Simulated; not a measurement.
```
In
1.0
    3.38863     0.00000     0.00000
   -1.69431     2.93464     0.00000
    0.00000     0.00000    33.22421
In
12
Direct
  0.00000   0.00000   0.00000
  0.33333   0.66667   0.08340
  0.66667   0.33333   0.16680
  0.00000   0.00000   0.25000
  0.33333   0.66667   0.33320
  0.66667   0.33333   0.41660
  0.00000   0.00000   0.50000
  0.66667   0.33333   0.58340
  0.33333   0.66667   0.66680
  0.00000   0.00000   0.75000
  0.66667   0.33333   0.83320
  0.33333   0.66667   0.91660
```

All values below come from PBE (plane waves to 420 eV, PAW). Spin–orbit coupling is left out. Its k-point mesh 27×27×4, Fermi–Dirac width 0.1 eV.

This stack holds a planar fault. Which, and at what energy?

2 × twin boundary in 3C of In (in a parent form that need not be the stable one), layers hccccchccccc; about 10 mJ/m² each.
